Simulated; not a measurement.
Base system: PbO (space group P4/nmm, No. 129; a = 4.034 Å, c = 4.994 Å; layered, stacked along the Cartesian z axis). Axes: x, y, z lie along a, b, c of the conventional cell.

Method: PBE-D3(BJ) (PAW; 420 eV plane waves; without spin-orbit coupling).

One thing is altered: the cell is scaled by 0.9940 in all directions; the atoms relax in the strained cell.

Q: Predict the stress tensor and what it implies for the stiffness.

A: Stress of the strained cell less that of the base (GPa, compression positive):
```
   0.91    0.00    0.00
   0.00    0.91    0.00
   0.00    0.00    0.35
```

Then B = −ΔP/(ΔV/V₀) with ΔV/V₀ = -0.0179 gives secant stiffness values (nonlinear terms included at this strain): B (at held cell shape, above the free-shape value) ≈ 41 GPa.

No phonon test of stability was made. The D3 term's C6 switches between coordination references near this geometry, which can add small steps to energies.
